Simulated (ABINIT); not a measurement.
Input and output of a self-consistent single point for MoS2 (P1, 6 atoms in the cell) (ABINIT).

Computed with PBEsol, PAW (JTH v2.0 PBE PAW, files made for PBE) (plane waves; ABINIT).

The change in words: lattice scaled by 0.98. Reference geometry:
```xyz
6
Lattice="3.1854 0.0000 0.0000 -1.5927 2.7587 0.0000 0.0000 0.0000 13.1784" Properties=species:S:1:pos:R:3 pbc="T T T"
Mo     0.0065     0.0067     3.3041
Mo     0.0118    -0.0043     9.8546
S     -0.0260     1.8369     4.8393
S      1.5658     0.9419     8.3637
S      1.5973     0.8980    11.4191
S      0.0300     1.8381     1.7544
```

Reference input (self-consistent single point, DFT, PBEsol, plane waves, PAW (JTH v2.0 PBE PAW, files made for PBE)): pseudos = [Mo.GGA_PBE-JTH.xml, S.GGA_PBE-JTH.xml]; ecut = 42 Ry; pawecutdg = 84 Ry; pawxcdev = 0; ixc = -116133; occopt = 1; ngkpt = 6 6 2; nshiftk = 1; shiftk = 0 0 0; potentials = JTH v2.0 PBE PAW; nband = 30; kptopt = 1. This run's input differs from it in these lines:

```diff
@@ -5,5 +5,5 @@
 rprim
-         6.0195902892    0.0000000000    0.0000000000
-        -3.0097951446    5.2131175401    0.0000000000
-         0.0000000000    0.0000000000   24.9035478635
+         5.8991977275    0.0000000000    0.0000000000
+        -2.9495998086    5.1088556807    0.0000000000
+         0.0000000000    0.0000000000   24.4054765283
 natom 6
```

Output, abridged:

```
--- !BeginCycle
solver: {iscf: 17, nstep: 50, nline: 4, wfoptalg: 10, }
tolerances: {tolvrs: 1.00E-11, }
...

     iter   Etot(hartree)      deltaE(h)  residm     nres2
 ETOT  1  -178.43075872033    -1.784E+02 6.441E-01 2.337E+01
 ETOT  2  -179.11409140462    -6.833E-01 3.534E-02 4.215E+00
 ETOT  3  -179.10382378020     1.027E-02 1.082E-02 8.963E-01
 ETOT  4  -179.10300011344     8.237E-04 5.479E-03 2.001E-01
 ETOT  5  -179.10253410620     4.660E-04 2.281E-03 8.501E-03
   [... 30 lines left out ...]
 ETOT 36  -179.10254265097     3.695E-13 3.970E-05 3.543E-11
 ETOT 37  -179.10254265097     6.253E-13 9.750E-06 1.169E-10
 ETOT 38  -179.10254265097    -6.821E-13 3.586E-05 8.547E-11
 ETOT 39  -179.10254265097    -1.705E-13 8.988E-06 8.671E-12
 At SCF step   39       nres2   =  8.67E-12 < tolvrs=  1.00E-11 =>converged.

 Cartesian components of stress tensor (hartree/bohr^3)
  sigma(1 1)= -2.12450607E-04  sigma(3 2)= -3.72783137E-05
  sigma(2 2)= -2.30765267E-04  sigma(3 1)= -1.83045462E-05
  sigma(3 3)= -4.02912987E-04  sigma(2 1)= -1.10209968E-05

 ----iterations are completed or convergence reached----

 reduced coordinates (array xred) for    6 atoms
       0.003259000000      0.002439000000      0.250723000000
       0.002928000000      0.998441000000      0.747783000000
       0.324780000000      0.665881000000      0.367215000000
       0.662269000000      0.341437000000      0.634649000000
       0.664197000000      0.325518000000      0.866500000000
       0.342566000000      0.666285000000      0.133129000000
 cartesian forces (eV/Angstrom) at end:
   [... lines left out ...]
 Fermi (or HOMO) energy (eV) =   7.97125   Average Vxc (eV)= -10.65876
   [... lines left out ...]
local_psp           : -1.84425018055718E+02
total_energy        : -1.79102542650595E+02
total_energy_eV     : -4.87362803836736E+03
...

-Cartesian components of stress tensor (GPa)         [Pressure=  8.2980E+00 GPa]
- sigma(1 1)= -6.25051159E+00  sigma(3 2)= -1.09676567E+00
- sigma(2 2)= -6.78934743E+00  sigma(3 1)= -5.38538251E-01
- sigma(3 3)= -1.18541073E+01  sigma(2 1)= -3.24248867E-01

 Calculation completed.
```

The run converged in 39 iterations. Against the reference run the free energy goes up by 23.9 meV/atom, the pressure goes from -1.22 to 8.30 GPa, the largest force goes from 1.304 to 2.290 eV/Å and the gap on the mesh goes from 0.957 to 0.989 eV.

The starting cell comes from a database of computed structures (which also holds hypothetical and non-ambient phases and stackings), without a prior relaxation at this level. Its atoms were displaced at random from the sites of space group no. 194. For this run, on top of that: lattice scaled by 0.98. The potentials were made for another functional than the one used. With a pressure of about 8 GPa the cell is away from its equilibrium volume at this level. Forces in this geometry exceed 1 eV/Å.

Cost on one core of a shared machine: roughly 10 min.
